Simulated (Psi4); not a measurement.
Psi4 1.11, TPSS/def2-svp: [SiH3]CC[SiH](Cl)Cl, 14 atoms. The geometry is a generated start, not checked to be a minimum at this level.

| Property | Result |
|---|---|
| task | energy |
| method | tpss |
| basis | def2-svp |
| memory | 3 GB |
| maxiter | 100 |
| keys of the molecule block | symmetry c1 |
| scf_type | df (default) |
| e_convergence | 1e-06 (default) |
| d_convergence | 1e-06 (default) |
| dft_radial_points | 75 (default) |
| dft_spherical_points | 302 (default) |
| basis functions | 140 |
| grid points | 295758 |

```xyz
14

Si    -2.3108    -0.4122    -0.0306
C     -0.4320    -0.6766     0.1169
C      0.3532     0.6280    -0.0531
Si     2.2356     0.3952     0.1013
Cl     2.8864    -0.8110    -1.3806
Cl     3.1569     2.1900    -0.0535
H     -2.6169     0.1305    -1.3553
H     -2.7305     0.5477     0.9935
H     -2.9955    -1.6901     0.1659
H     -0.0953    -1.3975    -0.6302
H     -0.1946    -1.1133     1.0884
H      0.1145     1.0625    -1.0280
H      0.0114     1.3499     0.6913
H      2.6177    -0.2031     1.3741
```

With the defaults (diis = true, scf_initial_accelerator = adiis, damping_percentage = 0, guess = auto, which took SAD, diis_max_vecs = 10, level_shift = 0, level_shift_cutoff = 0.01) it converges in 9 SCF iterations. One run each on 2 threads, with these changes:
- scf_initial_accelerator = ediis
- guess = sapgau
- level_shift = 0.1, level_shift_cutoff = 0.001
- damping_percentage = 60
- diis_max_vecs = 6
- guess = gwh
- level_shift = 0.5, level_shift_cutoff = 0.001
- diis = false, scf_initial_accelerator = none, damping_percentage = 60
- guess = sap

Problem. Name the settings that don't reach the solution of the defaults.

Solution. No convergence: diis = false, scf_initial_accelerator = none, damping_percentage = 60 (the run ends without SCF convergence in 100 iterations). The rest reach the solution of the defaults.

```tsv
setting	SCF iterations	end
the defaults	9	same solution
scf_initial_accelerator = ediis	9	same solution
level_shift = 0.1, level_shift_cutoff = 0.001	9	same solution
level_shift = 0.5, level_shift_cutoff = 0.001	9	same solution
guess = sapgau	10	same solution
diis_max_vecs = 6	10	same solution
guess = sap	13	same solution
guess = gwh	16	same solution
damping_percentage = 60	60	same solution
diis = false, scf_initial_accelerator = none, damping_percentage = 60	100	no convergence
```
